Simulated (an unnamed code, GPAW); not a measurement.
An unnamed-code input for a self-consistent single point of AuZn (P1, 2 atoms in the cell) (DFT, PBE, plane waves, default PAW files):

Unnamed-code input:
```yaml
crystal:
  lattice:
    - [3.08700000, 0.00000000, 0.00000000]
    - [0.00000000, 3.08700000, 0.00000000]
    - [0.00000000, 0.00000000, 3.08700000]
  atoms:
    - { symbol: Zn, position: [0.48681200, 0.49681900, 0.49617400] }
    - { symbol: Au, position: [0.01318800, 0.00318100, 0.00382600] }
basis:
  ecutwfc: 30.9 Ry
kpoints:
  mp_grid: { grid: [8, 8, 8] }
hamiltonian:
  xc: pbe
  pseudopotentials: { kind: paw }
scf:
  occupations: { method: gaussian, width: 0.0147 Ry }
output:
  forces: true
  eigenvalues: true
  stress: true
```

**Question.** Translate this input to GPAW.

**Answer.** One input that does it (others would too):

```python
from ase import Atoms
from ase.units import GPa
from gpaw import GPAW, PW

atoms = Atoms(['Zn', 'Au'],
              cell=[[3.087000, 0.000000, 0.000000],
                    [0.000000, 3.087000, 0.000000],
                    [0.000000, 0.000000, 3.087000]],
              positions=[[1.502789, 1.533680, 1.531689],
                         [0.040711, 0.009820, 0.011811]],
              pbc=True)

calc = GPAW(mode=PW(850),
            xc='PBE',
            kpts={'size': (8, 8, 8), 'gamma': True},
            occupations={'name': 'methfessel-paxton', 'width': 0.2, 'order': 0},
            nbands=-10,
            symmetry={'symmorphic': False, 'tolerance': 0.0005},
            maxiter=100)

atoms.calc = calc

energy = atoms.get_potential_energy()
print('Energy (eV):', round(energy, 6))
forces = atoms.get_forces()
print('Forces (eV/Ang):')
print(forces.round(5))
stress = atoms.get_stress()
print('Stress (GPa, Voigt):', (stress / GPa).round(4))
```

Basis, cutoffs, solver keys and any potentials are the target program's own. This input uses DFT PBE, plane waves, GPAW PAW datasets PBE (gpaw-data 1.0.1). The width in Ry is rounded to four decimals.

The starting cell has typed, rounded lattice constants, without a prior relaxation at this level. Its atoms were displaced at random from the sites of space group no. 221. For this run, on top of that: lattice scaled by 0.98.
